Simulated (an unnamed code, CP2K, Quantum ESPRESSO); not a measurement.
## One structure in several programs: LiAsF6 (R-3, 8 atoms in the cell)

Relaxation of cell and atoms.

```xyz
8
Lattice="2.4744 1.4286 4.3794 -2.4744 1.4286 4.3794 0.0000 -2.8572 4.3794" Properties=species:S:1:pos:R:3 pbc="T T T"
Li     0.0000     0.0000     6.5691
As     0.0000     0.0000     0.0000
F      0.5892     1.5423     7.7397
F     -0.5892    -1.5423     5.3984
F     -1.6303    -0.2609     7.7397
F      1.6303     0.2609     5.3984
F      1.0411    -1.2814     7.7397
F     -1.0411     1.2814     5.3984
```

Shared settings, as the unnamed code writes them: kpoints.mp_grid.grid = 4 4 4; scf.occupations.method = fixed. Potentials and cutoffs stand in the table.

```csv
code,model,final volume (Å³/atom),gap on the mesh (eV),cutoff
unnamed code,"PBEsol, PAW files made with PBE",12.23,5.510,default
CP2K,"PBEsol, GPW, DZVP-MOLOPT-SR-GTH basis, GTH-PBE potentials (GTH_POTENTIALS)",12.31,4.774,grid 550 Ry
Quantum ESPRESSO,"PBEsol, GBRV 1.5 ultrasoft (PBESOL) pseudopotentials",11.78,5.073,40 Ry
```

Gaps are read on the mesh.

The gaps on the mesh agree within 0.736 eV, each at its program's own final structure. The Quantum ESPRESSO relaxation stopped early, with a pressure of 0.10 GPa and forces of up to 0.014 eV/Å left. Its low volume is therefore not a fully relaxed one, and doesn't measure how far the programs or potentials differ.

CP2K uses small atom-centred bases, whose incompleteness enters pressures, forces and empty levels differently from a plane-wave cutoff. The programs treat the finite-basis stress differently while the cell relaxes: the unnamed code adds an estimate of it.

The starting cell comes from a database of computed structures (which also holds hypothetical and non-ambient phases and stackings), without a prior relaxation at this level. Its lattice was rescaled by a random factor within 2.5 % of one.

Left out of this page: GPAW (not drawn, or without a comparable value); SIESTA (failed or unconverged).

Keys are those of the unnamed code.
